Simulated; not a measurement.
Structure of amorphous C$_{120}$B$_{12}$ (periodic cell): The frame is taken from the quench, at a set temperature of 300 K (mean kinetic temperature of the stretch 473 K), run with the CHGNet potential and a short-range wall. The volume is set by the preparation, not predicted. It is a model cell: composition and starting density were chosen by hand, and all elements were melted together. Levels lie close to the Fermi energy in this frame, and no moments were tried. The stretch lasted under a few ps.

```yaml
crystal:
  lattice:
    - [10.43793, 0.00000, 0.00000]
    - [0.00000, 10.43793, 0.00000]
    - [0.00000, 0.00000, 10.43793]
  atoms:
    - { symbol: C, position: [0.18880, 0.80668, 0.38498] }
    - { symbol: C, position: [0.49844, 0.41675, 0.05161] }
    - { symbol: C, position: [0.63712, 0.08029, 0.10317] }
    - { symbol: C, position: [0.62260, 0.27512, 0.23765] }
    - { symbol: C, position: [0.48086, 0.24091, 0.91901] }
    - { symbol: C, position: [0.98928, 0.00037, 0.42284] }
    - { symbol: C, position: [0.93892, 0.37765, 0.20121] }
    - { symbol: C, position: [0.05874, 0.06330, 0.32355] }
    - { symbol: C, position: [0.58455, 0.33798, 0.45806] }
    - { symbol: C, position: [0.88978, 0.89319, 0.81751] }
    - { symbol: C, position: [0.65394, 0.95491, 0.31152] }
    - { symbol: C, position: [0.22938, 0.18416, 0.25059] }
    - { symbol: C, position: [0.38829, 0.80289, 0.97878] }
    - { symbol: C, position: [0.85798, 0.95482, 0.59496] }
    - { symbol: C, position: [0.13532, 0.36081, 0.58296] }
    - { symbol: C, position: [0.24213, 0.65851, 0.21340] }
    - { symbol: C, position: [0.10445, 0.24205, 0.05135] }
    - { symbol: C, position: [0.84394, 0.40075, 0.29847] }
    - { symbol: C, position: [0.60697, 0.60201, 0.40508] }
    - { symbol: C, position: [0.29181, 0.52429, 0.03009] }
    - { symbol: C, position: [0.53218, 0.11806, 0.63931] }
    - { symbol: C, position: [0.50999, 0.67315, 0.85549] }
    - { symbol: C, position: [0.08559, 0.58737, 0.45732] }
    - { symbol: C, position: [0.74351, 0.23156, 0.61493] }
    - { symbol: C, position: [0.94375, 0.36794, 0.72095] }
    - { symbol: C, position: [0.28335, 0.74443, 0.31237] }
    - { symbol: C, position: [0.20937, 0.85384, 0.62027] }
    - { symbol: C, position: [0.20451, 0.90581, 0.05963] }
    - { symbol: C, position: [0.53288, 0.11764, 0.40558] }
    - { symbol: C, position: [0.11333, 0.48992, 0.85744] }
    - { symbol: C, position: [0.61058, 0.22750, 0.36981] }
    - { symbol: C, position: [0.16379, 0.63677, 0.56500] }
    - { symbol: C, position: [0.17373, 0.72369, 0.90838] }
    - { symbol: C, position: [0.11035, 0.21238, 0.62043] }
    - { symbol: C, position: [0.04664, 0.01473, 0.20728] }
    - { symbol: C, position: [0.55564, 0.29204, 0.01913] }
    - { symbol: C, position: [0.97060, 0.86505, 0.42351] }
    - { symbol: C, position: [0.11490, 0.82466, 0.00858] }
    - { symbol: C, position: [0.92316, 0.55045, 0.03030] }
    - { symbol: C, position: [0.38123, 0.36620, 0.60186] }
    - { symbol: C, position: [0.30744, 0.74918, 0.88705] }
    - { symbol: C, position: [0.87170, 0.24925, 0.67151] }
    - { symbol: C, position: [0.51142, 0.74042, 0.96734] }
    - { symbol: C, position: [0.02694, 0.42915, 0.61646] }
    - { symbol: C, position: [0.32839, 0.03703, 0.68604] }
    - { symbol: C, position: [0.22856, 0.95396, 0.71698] }
    - { symbol: C, position: [0.33825, 0.95045, 0.47286] }
    - { symbol: C, position: [0.32834, 0.07680, 0.54523] }
    - { symbol: C, position: [0.53370, 0.48002, 0.16186] }
    - { symbol: C, position: [0.61992, 0.41547, 0.24297] }
    - { symbol: C, position: [0.02153, 0.57757, 0.80903] }
    - { symbol: C, position: [0.51196, 0.68675, 0.28854] }
    - { symbol: C, position: [0.81414, 0.94781, 0.14812] }
    - { symbol: C, position: [0.50254, 0.10881, 0.86265] }
    - { symbol: C, position: [0.80952, 0.71567, 0.32946] }
    - { symbol: C, position: [0.13271, 0.97987, 0.80366] }
    - { symbol: C, position: [0.83351, 0.32187, 0.40370] }
    - { symbol: C, position: [0.98109, 0.85117, 0.03614] }
    - { symbol: C, position: [0.79635, 0.55338, 0.66179] }
    - { symbol: C, position: [0.98835, 0.53067, 0.52790] }
    - { symbol: C, position: [0.33733, 0.90441, 0.05238] }
    - { symbol: C, position: [0.32940, 0.59420, 0.14370] }
    - { symbol: C, position: [0.88432, 0.83357, 0.51607] }
    - { symbol: C, position: [0.05508, 0.77967, 0.36602] }
    - { symbol: C, position: [0.66268, 0.13081, 0.66417] }
    - { symbol: C, position: [0.46441, 0.15390, 0.51641] }
    - { symbol: C, position: [0.13888, 0.21986, 0.77168] }
    - { symbol: C, position: [0.67843, 0.61898, 0.67051] }
    - { symbol: C, position: [0.45461, 0.58708, 0.20229] }
    - { symbol: C, position: [0.13374, 0.12076, 0.99704] }
    - { symbol: C, position: [0.11258, 0.62103, 0.21936] }
    - { symbol: C, position: [0.73378, 0.62602, 0.88756] }
    - { symbol: C, position: [0.38135, 0.66590, 0.79880] }
    - { symbol: C, position: [0.37492, 0.03759, 0.10440] }
    - { symbol: C, position: [0.61296, 0.74284, 0.19796] }
    - { symbol: C, position: [0.25323, 0.55065, 0.60774] }
    - { symbol: C, position: [0.95042, 0.93251, 0.14994] }
    - { symbol: C, position: [0.95215, 0.27094, 0.45433] }
    - { symbol: C, position: [0.81455, 0.71011, 0.48009] }
    - { symbol: C, position: [0.60940, 0.71349, 0.07245] }
    - { symbol: C, position: [0.02931, 0.33445, 0.98881] }
    - { symbol: C, position: [0.54590, 0.98962, 0.37561] }
    - { symbol: C, position: [0.33784, 0.57103, 0.71723] }
    - { symbol: C, position: [0.15273, 0.16420, 0.38075] }
    - { symbol: C, position: [0.20555, 0.14724, 0.52295] }
    - { symbol: C, position: [0.25579, 0.42400, 0.56444] }
    - { symbol: C, position: [0.62352, 0.21940, 0.11739] }
    - { symbol: C, position: [0.63378, 0.05593, 0.86411] }
    - { symbol: C, position: [0.95817, 0.41737, 0.07151] }
    - { symbol: C, position: [0.23221, 0.87164, 0.49476] }
    - { symbol: C, position: [0.14485, 0.74658, 0.65398] }
    - { symbol: C, position: [0.12588, 0.10414, 0.86057] }
    - { symbol: C, position: [0.95821, 0.18428, 0.57460] }
    - { symbol: C, position: [0.08341, 0.71714, 0.78477] }
    - { symbol: C, position: [0.36792, 0.33648, 0.88241] }
    - { symbol: C, position: [0.77552, 0.92997, 0.01697] }
    - { symbol: C, position: [0.43508, 0.90472, 0.40295] }
    - { symbol: C, position: [0.70633, 0.63956, 0.02646] }
    - { symbol: C, position: [0.38235, 0.43361, 0.99139] }
    - { symbol: C, position: [0.44315, 0.08424, 0.73612] }
    - { symbol: C, position: [0.41385, 0.77924, 0.34304] }
    - { symbol: C, position: [0.15019, 0.26691, 0.18719] }
    - { symbol: C, position: [0.80268, 0.61995, 0.24358] }
    - { symbol: C, position: [0.81680, 0.95522, 0.72621] }
    - { symbol: C, position: [0.81311, 0.59879, 0.10203] }
    - { symbol: C, position: [0.86139, 0.58327, 0.54676] }
    - { symbol: C, position: [0.05395, 0.64992, 0.34124] }
    - { symbol: C, position: [0.05481, 0.33388, 0.25625] }
    - { symbol: C, position: [0.68584, 0.02639, 0.98516] }
    - { symbol: C, position: [0.71384, 0.01667, 0.20692] }
    - { symbol: C, position: [0.16215, 0.54856, 0.98380] }
    - { symbol: C, position: [0.87492, 0.87516, 0.94620] }
    - { symbol: C, position: [0.91952, 0.05267, 0.52788] }
    - { symbol: C, position: [0.05926, 0.27660, 0.37937] }
    - { symbol: C, position: [0.15826, 0.02548, 0.10914] }
    - { symbol: C, position: [0.71343, 0.04176, 0.75676] }
    - { symbol: C, position: [0.47060, 0.29445, 0.52590] }
    - { symbol: C, position: [0.88034, 0.48871, 0.75815] }
    - { symbol: C, position: [0.63124, 0.63582, 0.79778] }
    - { symbol: C, position: [0.27358, 0.08199, 0.17928] }
    - { symbol: B, position: [0.88441, 0.57160, 0.88244] }
    - { symbol: B, position: [0.48884, 0.07887, 0.02038] }
    - { symbol: B, position: [0.59427, 0.45967, 0.38902] }
    - { symbol: B, position: [0.06263, 0.34527, 0.83777] }
    - { symbol: B, position: [0.06157, 0.56597, 0.09230] }
    - { symbol: B, position: [0.67009, 0.66134, 0.52690] }
    - { symbol: B, position: [0.02778, 0.85713, 0.79772] }
    - { symbol: B, position: [0.72552, 0.50829, 0.30842] }
    - { symbol: B, position: [0.71936, 0.28868, 0.48954] }
    - { symbol: B, position: [0.22336, 0.33325, 0.82436] }
    - { symbol: B, position: [0.72132, 0.82856, 0.27723] }
    - { symbol: B, position: [0.36499, 0.41879, 0.74873] }
```

All values below come from PBE, scalar-relativistic without spin-orbit coupling (plane waves to 420 eV, PAW). Sampling: one k-point at (1/4, 1/4, 1/4); Fermi-Dirac width 0.05 eV; no spin polarisation. One k-point is coarse where levels lie close to the Fermi energy, as here: forces can move by some tenths of an eV/Å on a denser mesh.

Problem. What static pressure (without the ions' kinetic part) does the frame have on this sampling and cutoff?

Solution. 5.73 GPa

Problem. Which atoms bear the largest forces, and how large is the r.m.s. force component?

Solution. C80 (5.69 eV/Å along [-0.50, 0.24, -0.83]), C98 (5.03 eV/Å along [0.82, -0.21, -0.54]), C75 (4.66 eV/Å along [0.04, 0.39, 0.92]), C35 (4.34 eV/Å along [0.22, -0.42, -0.88]), B124 (4.28 eV/Å along [-0.96, -0.11, 0.27]), C16 (4.16 eV/Å along [-0.62, 0.33, 0.71]), C57 (4.07 eV/Å along [0.70, -0.14, 0.70]), C62 (4.06 eV/Å along [0.82, -0.39, -0.42]). The r.m.s. component is 1.46 eV/Å.
